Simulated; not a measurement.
Element substitutions in SiO2

Consider SiO$_{2}$ (space group P3_221, No. 154; a = 5.0222 Å, c = 5.5098 Å).

Each row replaces one element on all its sites; cell and atoms are relaxed.

Level of theory: plane-wave PAW DFT at the PBE level (unnamed code 420 eV), without spin-orbit coupling.

```csv
variant,band gap,density
base,5.68 eV,2.49 g/cm³
Si → Te,1.54 eV,4.25 g/cm³
Si → Ir,zero,6.96 g/cm³
O → Se,1.67 eV,3.88 g/cm³
```

Spin-orbit coupling is missing from the scalar runs, and it is large for Te and Ir. A substituted structure can be a hypothetical phase: it was relaxed in the symmetry of its start and not tested for stability. No Hubbard U is applied, and all runs are without spin polarisation, so a magnetic state of this hypothetical IrO2, which might have a gap, was not tried. Real IrO2 has the rutile structure and is a metal. IrO2 changed shape or symmetry markedly on relaxing and may have left the parent's structure type.
